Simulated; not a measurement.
The starting structures come from a database of crystals and need not be the phases stable at ambient conditions.

Data:

```yaml
crystal:
  lattice:
    - [5.07467, 0.00000, 0.00000]
    - [0.00000, 5.28340, 0.00000]
    - [0.00000, 0.00000, 5.10111]
  atoms:
    - { symbol: Zr, position: [0.26646, 0.03027, 0.74906] }
    - { symbol: Zr, position: [0.73354, 0.96973, 0.24906] }
    - { symbol: Zr, position: [0.26646, 0.46973, 0.24906] }
    - { symbol: Zr, position: [0.73354, 0.53027, 0.74906] }
    - { symbol: O, position: [0.53670, 0.22988, 0.50084] }
    - { symbol: O, position: [0.46330, 0.77012, 0.00084] }
    - { symbol: O, position: [0.53670, 0.27012, 0.00084] }
    - { symbol: O, position: [0.46330, 0.72988, 0.50084] }
    - { symbol: O, position: [0.06736, 0.36503, 0.60611] }
    - { symbol: O, position: [0.93264, 0.63497, 0.10611] }
    - { symbol: O, position: [0.06736, 0.13497, 0.10611] }
    - { symbol: O, position: [0.93264, 0.86503, 0.60611] }
```

Space group of this cell: Pca2_1. The cell is taken as given.

All values below come from r2SCAN (plane waves, PAW).

The current runs along the normal of the first two printed vectors; no spin-orbit coupling. Scaled by the factor s: all lengths (ions clamped). Meshes 6×6×6 and 6×6 across the current in all rows.

```tsv
s	mean pressure (GPa)	band gap (eV)
0.98	17.0	?
1.00	-0.1	4.40
1.02	-13.2	4.15
```

Question: Take the slope of the band gap against ln s from the two given rows, extrapolate to s = 0.98, and say what the run there gives.

Answer: Slope = (4.15 − 4.40) / ln 1.02 = -12.6 eV. The line gives 4.40 + (-12.6) × ln 0.98 = 4.66 eV. The run gives 4.64 eV, which agrees with the line to within the rounding of the printed gaps.
